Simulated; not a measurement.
Band offset of InP/CdS (110) on InP by the potential line-up, from a (110) superlattice of 7 layers of InP and 7 of CdS (both in the zinc blende type), in-plane lattice that of InP; the cell holds In7P7Cd7S7 (CdS held in this type, which need not be the stable form). Offsets are the edge of CdS less that of InP.

Methods: PBE (plane waves to 420 eV, PAW); HSE06 (plane waves to 420 eV, PAW). Geometries and values that name no level are of the first. Scalar-relativistic, without spin–orbit coupling; PBE gaps are too small against experiment. Its k-point mesh 6×4×1, Fermi–Dirac width 0.01 eV. HSE06 ran on meshes of its own (5×4×5); its edges and gaps are taken over the mesh and over extra points off it, mostly where PBE has its edges.

| quantity (eV) | InP | CdS |
|---|---|---|
| valence edge over the bulk's mean potential (HSE06) | 2.807 | 0.238 |
| conduction edge over the same (HSE06) | 3.991 | 2.244 |

In the superlattice the mean electrostatic potential energy in CdS lies +1.627 eV against that in InP (PBE).

Q: Work out the offsets and the type of alignment.

A: Valence: 0.238 − (2.807) + (+1.627) = -0.94 eV. Conduction: 2.244 − (3.991) + (+1.627) = -0.12 eV. The junction is type II (staggered).
